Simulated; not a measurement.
Consider ZrSe2 in the CdI2 type structure (space group P-3m1, No. 164; a = 3.7351 Å, c = 6.0315 Å; layered, stacked along the Cartesian z axis). Axes: x lies along a and z along c of the hexagonal cell.

The values are results of PBE-D3(BJ) (PAW, without spin-orbit coupling), not measurements.

Perturbation: uniaxial strain ε_xx = −1.50 %, all other strain components held at zero; the atoms relax in the strained cell.

Problem. Predict the new largest internal atomic displacement.

Solution. The largest internal atomic displacement comes out as 0.014 Å.

Problem. Predict the new energy relative to the base.

Solution. The energy increases by 1.9 meV/atom.

Whether these cells are dynamically stable was not tested. The final runs are not spin-polarised. Gaps under 0.05 eV, about the width of the smearing, are given as zero.
